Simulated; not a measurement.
Start of a relaxation of SrVO3/NaTaO3 cubic perovskite (001) superlattice Na3Sr5Ta4V4O24 on SrVO3, with like interfaces (NaTaO3 held in this type, which need not be the stable form; untilted and non-polar, as the cell's symmetry holds it, where a distortion can lie lower):

```yaml
crystal:
  lattice:
    - [3.85821, 0.00000, 0.00000]
    - [0.00000, 3.85821, 0.00000]
    - [0.00000, 0.00000, 31.51821]
  atoms:
    - { symbol: Sr, position: [0.00000, 0.00000, 0.00000] }
    - { symbol: O, position: [0.50000, 0.50000, 0.00000] }
    - { symbol: V, position: [0.50000, 0.50000, 0.06121] }
    - { symbol: O, position: [0.50000, 0.00000, 0.06121] }
    - { symbol: O, position: [0.00000, 0.50000, 0.06121] }
    - { symbol: Sr, position: [0.00000, 0.00000, 0.12241] }
    - { symbol: O, position: [0.50000, 0.50000, 0.12241] }
    - { symbol: V, position: [0.50000, 0.50000, 0.18362] }
    - { symbol: O, position: [0.50000, 0.00000, 0.18362] }
    - { symbol: O, position: [0.00000, 0.50000, 0.18362] }
    - { symbol: Sr, position: [0.00000, 0.00000, 0.24482] }
    - { symbol: O, position: [0.50000, 0.50000, 0.24482] }
    - { symbol: V, position: [0.50000, 0.50000, 0.30603] }
    - { symbol: O, position: [0.50000, 0.00000, 0.30603] }
    - { symbol: O, position: [0.00000, 0.50000, 0.30603] }
    - { symbol: Sr, position: [0.00000, 0.00000, 0.36724] }
    - { symbol: O, position: [0.50000, 0.50000, 0.36724] }
    - { symbol: V, position: [0.50000, 0.50000, 0.42844] }
    - { symbol: O, position: [0.50000, 0.00000, 0.42844] }
    - { symbol: O, position: [0.00000, 0.50000, 0.42844] }
    - { symbol: Sr, position: [0.00000, 0.00000, 0.48965] }
    - { symbol: O, position: [0.50000, 0.50000, 0.48965] }
    - { symbol: Ta, position: [0.50000, 0.50000, 0.55233] }
    - { symbol: O, position: [0.50000, 0.00000, 0.55233] }
    - { symbol: O, position: [0.00000, 0.50000, 0.55233] }
    - { symbol: Na, position: [0.00000, 0.00000, 0.61650] }
    - { symbol: O, position: [0.50000, 0.50000, 0.61650] }
    - { symbol: Ta, position: [0.50000, 0.50000, 0.68066] }
    - { symbol: O, position: [0.50000, 0.00000, 0.68066] }
    - { symbol: O, position: [0.00000, 0.50000, 0.68066] }
    - { symbol: Na, position: [0.00000, 0.00000, 0.74482] }
    - { symbol: O, position: [0.50000, 0.50000, 0.74482] }
    - { symbol: Ta, position: [0.50000, 0.50000, 0.80899] }
    - { symbol: O, position: [0.50000, 0.00000, 0.80899] }
    - { symbol: O, position: [0.00000, 0.50000, 0.80899] }
    - { symbol: Na, position: [0.00000, 0.00000, 0.87315] }
    - { symbol: O, position: [0.50000, 0.50000, 0.87315] }
    - { symbol: Ta, position: [0.50000, 0.50000, 0.93732] }
    - { symbol: O, position: [0.50000, 0.00000, 0.93732] }
    - { symbol: O, position: [0.00000, 0.50000, 0.93732] }
```

The numbers are results of PBE (plane waves to 420 eV, PAW), not measurements. Scalar-relativistic, without spin–orbit coupling; the runs are not spin-polarised. Its k-point mesh 10×10×1, Fermi–Dirac width 0.05 eV.

Held fixed: cell quantities a, b, angles; free forces relaxed under 0.02 eV/Å.

Question: What does it relax into, and how much energy is released?

Answer: The energy falls by 0.509 eV, and the end has space group P4/mmm, which the start had and the run cannot lower.

```yaml
crystal:
  lattice:
    - [3.85821, 0.00000, 0.00000]
    - [0.00000, 3.85821, 0.00000]
    - [0.00000, 0.00000, 31.78179]
  atoms:
    - { symbol: Sr, position: [0.00000, 0.00000, 0.00524] }
    - { symbol: O, position: [0.50000, 0.50000, 0.99805] }
    - { symbol: V, position: [0.50000, 0.50000, 0.06393] }
    - { symbol: O, position: [0.50000, 0.00000, 0.06168] }
    - { symbol: O, position: [0.00000, 0.50000, 0.06168] }
    - { symbol: Sr, position: [0.00000, 0.00000, 0.12466] }
    - { symbol: O, position: [0.50000, 0.50000, 0.12299] }
    - { symbol: V, position: [0.50000, 0.50000, 0.18400] }
    - { symbol: O, position: [0.50000, 0.00000, 0.18376] }
    - { symbol: O, position: [0.00000, 0.50000, 0.18376] }
    - { symbol: Sr, position: [0.00000, 0.00000, 0.24482] }
    - { symbol: O, position: [0.50000, 0.50000, 0.24482] }
    - { symbol: V, position: [0.50000, 0.50000, 0.30565] }
    - { symbol: O, position: [0.50000, 0.00000, 0.30589] }
    - { symbol: O, position: [0.00000, 0.50000, 0.30589] }
    - { symbol: Sr, position: [0.00000, 0.00000, 0.36498] }
    - { symbol: O, position: [0.50000, 0.50000, 0.36666] }
    - { symbol: V, position: [0.50000, 0.50000, 0.42572] }
    - { symbol: O, position: [0.50000, 0.00000, 0.42796] }
    - { symbol: O, position: [0.00000, 0.50000, 0.42796] }
    - { symbol: Sr, position: [0.00000, 0.00000, 0.48441] }
    - { symbol: O, position: [0.50000, 0.50000, 0.49160] }
    - { symbol: Ta, position: [0.50000, 0.50000, 0.55495] }
    - { symbol: O, position: [0.50000, 0.00000, 0.55351] }
    - { symbol: O, position: [0.00000, 0.50000, 0.55351] }
    - { symbol: Na, position: [0.00000, 0.00000, 0.62033] }
    - { symbol: O, position: [0.50000, 0.50000, 0.61792] }
    - { symbol: Ta, position: [0.50000, 0.50000, 0.68166] }
    - { symbol: O, position: [0.50000, 0.00000, 0.68117] }
    - { symbol: O, position: [0.00000, 0.50000, 0.68117] }
    - { symbol: Na, position: [0.00000, 0.00000, 0.74482] }
    - { symbol: O, position: [0.50000, 0.50000, 0.74482] }
    - { symbol: Ta, position: [0.50000, 0.50000, 0.80799] }
    - { symbol: O, position: [0.50000, 0.00000, 0.80848] }
    - { symbol: O, position: [0.00000, 0.50000, 0.80848] }
    - { symbol: Na, position: [0.00000, 0.00000, 0.86932] }
    - { symbol: O, position: [0.50000, 0.50000, 0.87173] }
    - { symbol: Ta, position: [0.50000, 0.50000, 0.93470] }
    - { symbol: O, position: [0.50000, 0.00000, 0.93614] }
    - { symbol: O, position: [0.00000, 0.50000, 0.93614] }
```
